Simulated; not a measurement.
KF, response to strain

Start from KF in the rock salt structure (space group Fm-3m, No. 225; a = 5.421 Å). Axes: x, y, z lie along the cube axes.

Strains are applied to the cell and any free atomic positions relax; under biaxial strain the out-of-plane vector relaxes too.

Calculations: unnamed code, PBE, PAW, cutoff 420 eV, spin-orbit coupling left out.

Candidates:
(a) biaxial strain −1.67 %, plane normal [111], relaxed out of plane
(b) biaxial strain −2.08 %, plane normal [111], relaxed out of plane
(c) biaxial strain +0.42 %, plane normal [111], relaxed out of plane
(d) biaxial strain −2.50 %, plane normal [111], relaxed out of plane
(e) biaxial strain −1.25 %, plane normal [111], relaxed out of plane

Notes on the quantities. energy relative to the base: free energy F.

### Question
Order them by energy relative to the base, lowest first.

### Answer
(c) biaxial strain +0.42 %, plane normal [111], relaxed out of plane (+0.1 meV/atom), (e) biaxial strain −1.25 %, plane normal [111], relaxed out of plane (+1.0 meV/atom), (a) biaxial strain −1.67 %, plane normal [111], relaxed out of plane (+1.8 meV/atom), (b) biaxial strain −2.08 %, plane normal [111], relaxed out of plane (+2.8 meV/atom), (d) biaxial strain −2.50 %, plane normal [111], relaxed out of plane (+4.1 meV/atom)

No phonon test of stability was made.
